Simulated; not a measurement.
## What 1 GPa uniaxial compression along z does to BaH₂

Take BaH₂ (space group P-3m1, No. 164; a = 4.089 Å, c = 3.502 Å) as the base. Axes: x lies along a and z along c of the hexagonal cell.

Perturbation: 1 GPa uniaxial compression along z; all other stress components relax to zero.

Calculations: r2SCAN+rVV10, no SOC. k-mesh 9×9×9 (Γ-centred); smearing 0.05 eV (Fermi–Dirac).

The space group is still P-3m1 (No. 164) and the shortest interatomic distance falls by 0.122 bohr to 4.747 bohr. The energy goes up by 1.1 meV/atom and the band gap shrinks by 0.09 eV to 1.06 eV. The gap character is still direct at Γ and the width of the top valence band goes up by 0.18 eV, from 2.83 eV to 3.01 eV. The electron mass (principal values) becomes 0.29, 1.5, 1.6 mₑ (base: 0.30, 1.5, 1.5 mₑ) and the strain response (xx, yy, zz) amounts to (−0.53, −0.53, −2.40) %.

Masses are band curvatures over ±0.01 Å⁻¹ around the edge. The two larger electron masses lie in the plane and are equal by symmetry, so the difference between 1.5 and 1.6 mₑ is numerical noise and rounding. Only the symmetry that the load breaks is released, and stability is untested. BaH2 in this structure type is a model phase that may not exist.
